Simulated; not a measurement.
Unnamed-code run on MgI2 (P-3m1, 3 atoms in the cell): self-consistent single point.

Method: HSE06, PAW files made with PBE (plane waves; the unnamed code).

```
CELL_PARAMETERS angstrom
      4.19484     0.00000     0.00000
     -2.09742     3.63284     0.00000
      0.00000     0.00000     7.10431
ATOMIC_POSITIONS crystal
  Mg 0.00000 0.00000 0.00000
  I  0.33333 0.66667 0.23408
  I  0.66667 0.33333 0.76592
```

Reference input (self-consistent single point, DFT, PBE0, plane waves, PAW files made with PBE): basis.ecutwfc = 420 eV; kpoints.mp_grid.grid = 5 5 3; hamiltonian.xc = pbe0; hamiltonian.pseudopotentials = {kind: paw} (the program's default PAW files); scf.occupations.method = fixed. This run's input differs from it in these lines:

Unnamed-code input:
```diff
@@ -15,3 +15,3 @@
 hamiltonian:
-  xc: pbe0
+  xc: hse06
   pseudopotentials:
```

Output (repeated stretches shortened):

```
   [... inner SCF lines left out ...]
SCF 1 stopped early in 5 iterations: F = -16953.014088 eV  dr2 = 1.31e-4
Functional: x = pbe(κ = 0.804, μ = 0.2195149727645171) + 0.25 (exact − pbe) at short range (hse, ω = 0.20786987370883472 Å⁻¹), c = pbe(β = 0.06672455060314922); HSE06 as pw.x's `hse` composes it (authors' and Libxc's form: `xc: wpbeh`)
Exchange kernel: α = 0.2500, screened, ω = 0.2079 Å⁻¹, Wigner–Seitz truncation, v(0) = 1045.7830 eV·Å³, q-mesh 5×5×3, nearest image of the exchange supercell L = 20.97 Å, pair-density grid 18×18×30, without the augmentation charges, whose exchange [...]
   [... lines left out ...]
hybrid outer 2: dexx = +2.134e-7 eV, tail = 2.06e-8 eV, Δε = 1.96e-3 eV (about 8.76e-5 eV left of the loop's levels), ΔF = 1.18e-2 eV/Å (tail 2.47e-3)
Exchange kernel: α = 0.2500, screened, ω = 0.2079 Å⁻¹, Wigner–Seitz truncation, v(0) = 1045.7830 eV·Å³, q-mesh 5×5×3, nearest image of the exchange supercell L = 20.97 Å, pair-density grid 18×18×30, without the augmentation charges, whose exchange [...]
SCF 4 converged in 2 iterations: F = -16962.913410 eV  dr2 = 1.75e-10
hybrid outer 3: dexx = +1.220e-10 eV, tail = 3.89e-10 eV, Δε = 1.97e-5 eV (about 6.48e-6 eV left of the loop's levels), ΔF = 2.85e-4 eV/Å (tail 1.82e-4)
the search or the solves at the SCF's close seem to have found levels that the self-consistency loop had missed (the run counts 1) …
hybrid SCF converged: 3 outer / 12 inner (+5 warm-up), last move |dexx| = 1.22e-10 eV, tail = 3.89e-10 eV
Stability not checked (fock_operator)
Free energy (F): -16962.913410 eV
Frozen-core exchange: fock
Internal energy: -16962.913410 eV  (E = F + TS)
E sigma→0 (E₀):  -16962.913410 eV
Fermi energy:    3.582390 eV
--- Forces (eV/Å), atoms counted from 1 ---
   [... lines left out ...]
  atom   3  I     -0.00000000    -0.00000000     0.09737403
--- Stress (GPa, compression-positive) ---
       -0.268392      -0.000000      -0.000000
       -0.000000      -0.268392      -0.000000
       -0.000000      -0.000000      -0.021404
  P = ⅓ Tr σ = -0.1861 GPa (-1.861 kbar)
  The stress holds the Pulay correction. Without it, at fixed plane waves, as pw.x and ABINIT print it: P = -0.2019 GPa
```

The run converged, with 17 iterations in all over 4 SCF loops. Against the reference run the pressure stays at -0.19 GPa, the largest force goes from 0.092 to 0.097 eV/Å and the gap on the mesh goes from 5.373 to 4.664 eV.

The starting cell comes from a database of computed structures (which also holds hypothetical and non-ambient phases and stackings), without a prior relaxation at this level. Its lattice was rescaled by a random factor within 2.5 % of one. Spin-orbit coupling is off. The unnamed code's pressure includes its estimate of the finite-basis (Pulay) stress.

Cost on one core of a shared machine: roughly 60 s.
